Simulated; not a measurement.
Tetragonal perovskite PbTiO₃

Method: PBEsol+SOC (plane waves, PAW).

Numerical settings: plane-wave cutoff 520 eV, 10×10×8 k mesh (along the axes of the cell as run), Fermi–Dirac smearing 0.01 eV, PAW data made under PBE.

Cell (measured lattice):

```
CELL_PARAMETERS angstrom
      3.90400     0.00000     0.00000
      0.00000     3.90400     0.00000
      0.00000     0.00000     4.15200
ATOMIC_POSITIONS crystal
  Ti 0.50000 0.50000 0.53652
  Pb 0.00000 0.00000 0.99549
  O  0.50000 0.50000 0.11059
  O  0.00000 0.50000 0.61570
  O  0.50000 0.00000 0.61570
```

For tetragonal perovskite PbTiO₃, the band gap is 1.67 eV (indirect). The smallest direct gap on the k points sampled comes out as 2.09 eV and the Γ–Γ gap is 3.10 eV.

Note: cell and atoms aren't relaxed at this level (largest force component 0.07 eV/Å, pressure -1.6 GPa).

The computed numbers hold no vibrational or temperature effects.

The program is a first-principles code.
